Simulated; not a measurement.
Subject: the formation energy of NaC24 (P6/mmm) from the elements. Reaction: Na (bcc) + 24 C (graphite) → NaC24 (P6/mmm). Negative: the products are lower in energy. The value is per atom of the solid.

NaC24 (P6/mmm), 25 atoms in the cell; this is a structure built by hand that this text hasn't matched to a measured one, k-point mesh 7×5×5 on the run's own vectors.
```
CELL_PARAMETERS angstrom
      0.00000     0.00000     4.36363
      8.56664     0.00000     0.00000
     -4.28332     7.41893     0.00000
ATOMIC_POSITIONS crystal
  C  0.00000 0.16798 0.16798
  C  0.00000 0.16798 0.00000
  C  0.00000 0.50046 0.33368
  C  0.00000 0.50046 0.16678
  C  0.00000 0.66570 0.66570
  C  0.00000 0.66632 0.49954
  C  0.00000 0.66632 0.16678
  C  0.00000 0.66570 0.00000
  C  0.00000 0.83322 0.49954
  C  0.00000 0.83322 0.33368
  C  0.00000 0.00000 0.83202
  C  0.00000 0.00000 0.66570
  C  0.00000 0.00000 0.33430
  C  0.00000 0.00000 0.16798
  C  0.00000 0.16678 0.66632
  C  0.00000 0.16678 0.50046
  C  0.00000 0.33430 0.00000
  C  0.00000 0.33368 0.83322
  C  0.00000 0.33368 0.50046
  C  0.00000 0.33430 0.33430
  C  0.00000 0.49954 0.83322
  C  0.00000 0.49954 0.66632
  C  0.00000 0.83202 0.00000
  C  0.00000 0.83202 0.83202
  Na 0.50000 0.00000 0.00000
```

Na (bcc, Im-3m), 1 atom in the cell, k-point mesh 20×20×20 on the run's own vectors. Conventional cell: a = 4.083 Å, b = 4.083 Å, c = 4.083 Å, α = 90.00°, β = 90.00°, γ = 90.00°.

C (graphite, P6₃/mmc), 4 atoms in the cell, k-point mesh 18×18×6 on the run's own vectors. Conventional cell: a = b = 2.4650 Å, c = 6.7419 Å, α = β = 90.00°, γ = 120.00°.

Computed with an electronic-structure code (plane waves, PAW), the program's default PAW set, cutoff 420 eV, 500 eV for r2SCAN. The structures are at rest with PBE+D3(BJ); other levels are single points on them. Neutral cells; Fermi-Dirac smearing of at most 0.10 eV in the solids, energies taken to zero width. The lattices are those relaxed with PBE+D3(BJ), so at other levels the solids can be strained, which adds to the spread. Larger cells are relaxed from a start prepared with the learned potential CHGNet, on a coarser mesh till forces fall under 0.03 eV/Å, which some starts already meet. A dispersion term (D3(BJ), or D4 for r2SCAN) was computed beside these levels and is taken off wherever the name lacks it. No zero-point or thermal terms. Cells are local rest points, mostly with their start's symmetry.

**Question.** Estimate the value that PBE+D3(BJ) returns for this input.

**Answer.** 0.02 eV/atom, for Na (bcc) + 24 C (graphite) → NaC24 (P6/mmm).

**Question.** What do the other levels give, and how wide is the spread?

**Answer.** 
```csv
Level,value (eV/atom),less PBE+D3(BJ)
PBE,-0.01,-0.03
r2SCAN,0.00,-0.02
```

The levels span 0.03 eV/atom, from PBE (-0.01) to PBE+D3(BJ) (0.02).

The program is a first-principles code.
